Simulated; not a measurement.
## How the elastic constant C11 of antifluorite K2S moves with the method

No measured value is used here.

| level (code) | value (GPa) | cell (Å³/atom) |
|---|---|---|
| LDA | ___ | 30.98 |
| PBE | 34.2 | 34.62 |
| PBEsol | 36.1 | 32.91 |
| B3LYP (VWN-RPA form) | 34.8 | 35.15 |
| HSE06 | 35.9 | 34.07 |
| LC-ωPBE | ___ | 33.65 |
| Hartree–Fock | 33.5 | 37.22 |

### Question
Complete the blanks.

### Answer

- LDA, value (GPa): 39.6
- LC-ωPBE, value (GPa): 36.7

Each level is taken at its own relaxed cell. K meshes differ between the levels. The program's density-functional and Hartree–Fock values are scalar-relativistic unless marked +SOC, with PAW data made under PBE.
